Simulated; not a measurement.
A computed series for Pt: response to strain

Base system: Pt in the fcc (Cu type) structure (space group Fm-3m, No. 225; a = 3.940 Å). Axes: x, y, z lie along the cube axes.

Strains are applied to the cell and any free atomic positions relax; under biaxial strain the out-of-plane vector relaxes too.

The values are results of Kohn–Sham DFT with the r2SCAN functional, run with PAW and 500 eV plane waves, no spin-orbit coupling, not measurements.

Candidates:
(a) isotropic strain +1.26 %
(b) biaxial strain −2.39 %, plane normal [111], relaxed out of plane
(c) strain tensor (xx, yy, zz, yz, xz, xy) = (+2.40, −0.36, −3.28, +0.41, −0.35, −1.19) %
(d) isotropic strain −3.80 %
(e) isotropic strain −2.79 %

Notes on the quantities. energy relative to the base: free energy F.

Problem. Order them by energy relative to the base, highest first. Two of them are too close to separate on this mesh; give those as a tie.

Solution. (d) isotropic strain −3.80 % (+200 meV/atom), (e) isotropic strain −2.79 % (+103 meV/atom), (b) biaxial strain −2.39 %, plane normal [111], relaxed out of plane (+18 meV/atom), tied with (a) isotropic strain +1.26 % (+18 meV/atom), (c) strain tensor (xx, yy, zz, yz, xz, xy) = (+2.40, −0.36, −3.28, +0.41, −0.35, −1.19) % (+10 meV/atom)

Without a gap, meshes like the base's 20×20×20 leave anisotropic stresses uncertain by several tenths of a GPa, and small strain energies with them. No phonon test of stability was made. The final runs are not spin-polarised. Pt lies near a magnetic instability that expansion can trigger; it was not tested.
